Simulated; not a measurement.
The starting structures come from a database of crystals and need not be the phases stable at ambient conditions.

 Where the default PAW files enter, the runs use the earlier of the program's two default sets.

Input:

```xyz
20
Lattice="5.1539 0.0000 0.0000 2.5766 4.8944 0.0000 -0.0028 -2.7150 8.5046" Properties=species:S:1:pos:R:3 pbc="T T T"
Li     5.1492     3.9134     1.2499
Li     2.5688     2.5543     5.5006
Li     5.1556     0.7953     3.3832
Li     2.5818    -0.5672     7.6299
Nb     5.1535     0.1540     0.0495
Nb     2.5740    -1.2025     4.3014
Nb     2.5754     1.9228     2.1744
Nb     5.1517     0.5643     6.4273
O      1.8960     0.1067     3.1011
O      1.6745     0.9393     0.4903
O      4.1591     0.5820     1.6116
O      6.0560     2.7082     2.6166
O      3.5704     2.3501     3.7372
O      4.4732    -1.2527     7.3522
O      3.2559     3.2315     0.9746
O      4.2493    -0.4195     4.7433
O      1.5813    -0.7756     5.8643
O      3.4776     1.3488     6.8695
O      6.1461     0.9930     7.9895
O      5.8293     1.8727     5.2253
```

Space group of this cell: P1, by tiny displacements from the ferroelectric R3c phase of LiNbO3. The cell is taken as given; by r2SCAN its mean pressure is -5.4 GPa.

Calculation: r2SCAN (plane waves, PAW).

The current runs along the normal of the first two printed vectors; no spin-orbit coupling. Scaled by the factor s: both lengths across the current (ions clamped). The meshes follow the cell: 8×8×4 and 8×6 across at s = 0.98, 8×8×4 and 8×6 across at s = 1.00, 8×6×4 and 8×6 across at s = 1.02.

```csv
s,mean pressure (GPa),band gap (eV)
0.98,3.2,4.02
1.00,-5.4,3.84
1.02,-12.5,?
```

**Question.** Take the slope of the band gap against ln s from the two given rows, extrapolate to s = 1.02, and say what the run there gives.

**Answer.** Slope = (4.02 − 3.84) / ln 0.98 = -8.91 eV. The line gives 3.84 + (-8.91) × ln 1.02 = 3.66 eV. The run gives 3.65 eV, on the line to within the rounding of the gaps.
